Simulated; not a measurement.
Base system: CaF2 in the fluorite structure (space group Fm-3m, No. 225; a = 5.4391 Å).

Level of theory: r2SCAN (PAW; 500 eV plane waves; no SOC).

Base values:

| Quantity | Result |
|---|---|
| Lattice parameter a | 5.439 Å |
| Width of the top valence band | 0.85 eV |
| Smallest direct gap | 8.29 eV |

The change: cell and atoms relaxed at a pressure of 4.2 GPa.

What does the calculation give for the lattice parameter a after the change?

The lattice parameter a falls by 0.077 Å (5.439 Å → 5.362 Å).

What does the calculation give for the mean gap deformation potential ΔEg/Δln V after the change?

The mean gap deformation potential ΔEg/Δln V comes out as -6.1 eV.

How does this affect the width of the top valence band?

The width of the top valence band goes up by 0.028 eV to 0.87 eV.

Estimate the effect on the smallest direct gap.

The smallest direct gap rises by 0.27 eV (8.29 eV → 8.56 eV).

Load acts through the strain it causes; cell and atoms are relaxed under it. Stability against distortions was not tested.
